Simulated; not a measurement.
Take BeS in the zinc blende structure (space group F-43m, No. 216; a = 4.8760 Å) as the base. Axes: x, y, z lie along the cube axes.

Structures relaxed with PBE (plane waves to 420 eV, PAW, without spin-orbit coupling).

Base:

Simulated powder pattern, Mo Kα, λ = 0.71073 Å (kinematic, ideal powder, no thermal factors, no anomalous dispersion; the 8 strongest lines at most, above 2 %, up to 2θ = 40°):

| 2θ (°) | I/Imax (%) | hkl |
|---|---|---|
| 14.50 | 100 | (111) |
| 16.76 | 31 | (200) |
| 23.79 | 45 | (220) |
| 27.98 | 40 | (311) |
| 29.25 | 7.4 | (222) |
| 33.90 | 7.7 | (400) |
| 37.05 | 17 | (331) |
| 38.04 | 9.7 | (420) |

Modification: biaxial strain +0.65 %, plane normal [111], relaxed out of plane (Cartesian); in-plane vectors clamped, the third vector and the atoms free.

Question: How do the reflections move or split?

Answer: 
Simulated powder pattern, Mo Kα, λ = 0.71073 Å (kinematic, ideal powder, no thermal factors, no anomalous dispersion; the 8 strongest lines at most, above 2 %, up to 2θ = 40°):

```json
[
 {"2θ (°)": "14.42", "I/Imax (%)": "100", "hkl": "(111)"},
 {"2θ (°)": "14.54", "I/Imax (%)": "33", "hkl": "(1 -1 1)"},
 {"2θ (°)": "16.70", "I/Imax (%)": "42", "hkl": "(200)"},
 {"2θ (°)": "23.64", "I/Imax (%)": "30", "hkl": "(220)"},
 {"2θ (°)": "23.78", "I/Imax (%)": "30", "hkl": "(202)"},
 {"2θ (°)": "27.80", "I/Imax (%)": "13", "hkl": "(131)"},
 {"2θ (°)": "27.86", "I/Imax (%)": "27", "hkl": "(311)"},
 {"2θ (°)": "27.98", "I/Imax (%)": "13", "hkl": "(3 -1 1)"}
]
```

The indices refer to the base's conventional cell; one index is shown for lines that coincide. The space group is now R3m (No. 160).

No phonon test of stability was made.

The program is a code for electronic structure.
